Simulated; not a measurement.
A structure of (PbS)4/(PbSe)16 rock salt (001) superlattice on PbSe off equilibrium:

```yaml
crystal:
  lattice:
    - [4.39734, 0.00000, 0.00000]
    - [0.00000, 4.39734, 0.00000]
    - [0.00000, 0.00000, 61.43119]
  atoms:
    - { symbol: Pb, position: [0.00000, 0.00000, 0.00000] }
    - { symbol: S, position: [0.50000, 0.50000, 0.00000] }
    - { symbol: Pb, position: [0.50000, 0.50000, 0.04767] }
    - { symbol: S, position: [0.00000, 0.00000, 0.04767] }
    - { symbol: Pb, position: [0.00000, 0.00000, 0.09535] }
    - { symbol: S, position: [0.50000, 0.50000, 0.09535] }
    - { symbol: Pb, position: [0.50000, 0.50000, 0.14302] }
    - { symbol: S, position: [0.00000, 0.00000, 0.14302] }
    - { symbol: Pb, position: [0.00000, 0.00000, 0.19215] }
    - { symbol: Se, position: [0.50000, 0.50000, 0.19215] }
    - { symbol: Pb, position: [0.50000, 0.50000, 0.24273] }
    - { symbol: Se, position: [0.00000, 0.00000, 0.24273] }
    - { symbol: Pb, position: [0.00000, 0.00000, 0.29331] }
    - { symbol: Se, position: [0.50000, 0.50000, 0.29331] }
    - { symbol: Pb, position: [0.50000, 0.50000, 0.34389] }
    - { symbol: Se, position: [0.00000, 0.00000, 0.34389] }
    - { symbol: Pb, position: [0.00000, 0.00000, 0.39448] }
    - { symbol: Se, position: [0.50000, 0.50000, 0.39448] }
    - { symbol: Pb, position: [0.50000, 0.50000, 0.44506] }
    - { symbol: Se, position: [0.00000, 0.00000, 0.44506] }
    - { symbol: Pb, position: [0.00000, 0.00000, 0.49564] }
    - { symbol: Se, position: [0.50000, 0.50000, 0.49564] }
    - { symbol: Pb, position: [0.50000, 0.50000, 0.54622] }
    - { symbol: Se, position: [0.00000, 0.00000, 0.54622] }
    - { symbol: Pb, position: [0.00000, 0.00000, 0.59680] }
    - { symbol: Se, position: [0.50000, 0.50000, 0.59680] }
    - { symbol: Pb, position: [0.50000, 0.50000, 0.64738] }
    - { symbol: Se, position: [0.00000, 0.00000, 0.64738] }
    - { symbol: Pb, position: [0.00000, 0.00000, 0.69796] }
    - { symbol: Se, position: [0.50000, 0.50000, 0.69796] }
    - { symbol: Pb, position: [0.50000, 0.50000, 0.74855] }
    - { symbol: Se, position: [0.00000, 0.00000, 0.74855] }
    - { symbol: Pb, position: [0.00000, 0.00000, 0.79913] }
    - { symbol: Se, position: [0.50000, 0.50000, 0.79913] }
    - { symbol: Pb, position: [0.50000, 0.50000, 0.84971] }
    - { symbol: Se, position: [0.00000, 0.00000, 0.84971] }
    - { symbol: Pb, position: [0.00000, 0.00000, 0.90029] }
    - { symbol: Se, position: [0.50000, 0.50000, 0.90029] }
    - { symbol: Pb, position: [0.50000, 0.50000, 0.95087] }
    - { symbol: Se, position: [0.00000, 0.00000, 0.95087] }
```

All values below come from PBE (plane waves to 420 eV, PAW). No spin–orbit coupling. Its k-point mesh 7×7×1, Fermi–Dirac width 0.01 eV.

Q: What forces act on the atoms (eV/Å, in the order given), and what is the pressure?

A: 
```tsv
atom	Fx	Fy	Fz
Pb1	0.000	0.000	0.107
S2	0.000	0.000	-0.166
Pb3	0.000	0.000	-0.039
S4	0.000	0.000	-0.021
Pb5	0.000	0.000	0.039
S6	0.000	0.000	0.021
Pb7	0.000	0.000	-0.107
S8	0.000	0.000	0.166
Pb9	0.000	0.000	-0.081
Se10	0.000	0.000	0.188
Pb11	0.000	0.000	0.032
Se12	0.000	0.000	0.006
Pb13	0.000	0.000	0.005
Se14	0.000	0.000	-0.005
Pb15	0.000	0.000	0.003
Se16	0.000	0.000	0.000
Pb17	0.000	0.000	0.001
Se18	0.000	0.000	-0.001
Pb19	0.000	0.000	0.000
Se20	0.000	0.000	0.000
Pb21	0.000	0.000	0.000
Se22	0.000	0.000	0.000
Pb23	0.000	0.000	0.000
Se24	0.000	0.000	0.000
Pb25	0.000	0.000	0.000
Se26	0.000	0.000	0.000
Pb27	0.000	0.000	0.000
Se28	0.000	0.000	0.000
Pb29	0.000	0.000	0.000
Se30	0.000	0.000	0.000
Pb31	0.000	0.000	-0.001
Se32	0.000	0.000	0.001
Pb33	0.000	0.000	-0.003
Se34	0.000	0.000	0.000
Pb35	0.000	0.000	-0.005
Se36	0.000	0.000	0.005
Pb37	0.000	0.000	-0.032
Se38	0.000	0.000	-0.006
Pb39	0.000	0.000	0.081
Se40	0.000	0.000	-0.188
```

Pressure: -0.31 GPa.
